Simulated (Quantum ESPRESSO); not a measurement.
σyy against uniaxial strain in diamond-structure C (space group 227): C12 (Quantum ESPRESSO, PBE)

```xyz
2
Lattice="0.0000 1.7859 1.7859 1.7591 0.0000 1.7859 1.7591 1.7859 0.0000" Properties=species:S:1:pos:R:3 pbc="T T T"
C      1.7591     1.7859     1.7859
C      2.6386     2.6788     2.6788
```

Method: PBE, GBRV 1.5 ultrasoft (PBE) pseudopotentials (plane waves; Quantum ESPRESSO). Settings: ecutwfc = 52 Ry; ecutrho = 260 Ry; occupations = smearing; smearing = fermi-dirac; degauss = 0.000734986 Ry; potentials = {C: c_pbe_v1.2.uspp.F.UPF}; K_POINTS = automatic 18 18 18 0 0 0; conv_thr = 1e-10 Ry; mixing_beta = 0.7. The cell above is the first row's. The rows stretch one cube axis (x) by the strain ε and hold the other two. Stress is positive in tension. In all rows fractional positions and the k mesh are held.

```
ε (%)  σyy (GPa)
-----  ---------
-1.5       -2.02
-1.0       -1.29
-0.5       -0.61
0.0         0.03
0.5         0.62
1.0         1.18
1.5         1.69
2.0            ?
```

### Question
Fit σyy against ε with a parabola, and predict the withheld value at ε = 2.0.

### Answer
Least squares gives σyy = 0.029 + 1.2357·ε - 0.0857·ε². Residuals (row less fit): -0.003, 0.002, 0.000, 0.001, -0.005, 0.001, 0.000; standard error 0.003 (degrees of freedom: 4). The slope at ε = 0, 1.2357 GPa per cent, gives C12 ≈ 100 × 1.2357 = 124 GPa, for the static lattice. At the withheld row, σyy = 0.029 + 1.2357 × 2.0 - 0.0857 × 2.0² = 2.158 GPa. The calculation gives 2.16 GPa, which the fit meets to the printed digits. The row lies outside the fitted rows, so this is an extrapolation. From the scatter of the fitted rows alone, a prediction at this place has a standard error of 0.006 GPa, so the miss is 0.3 times that.

Carrying the step between the two nearest rows on in a straight line would have given 2.20, off by 0.04; series whose last step already gives the withheld value aren't shown. The reference cell has the volume at which an earlier scan in this program and functional put its minimum by a fit. The runs keep the symmetry of the cell, so they don't test it for distortions. The unstrained cell stands at a pressure of -0.03 GPa, and the constants belong to that pressure. By symmetry this strain leaves no force on the atoms; the largest in the rows is 0.000 eV/Å. Cutoffs and mesh are single choices, not tested for convergence of this quantity. Series with a scatter that would blur these digits, or in which a gap closes, are not shown. Strain series were run only where this level's volume lies within 10 % of a first guess from the measured size.
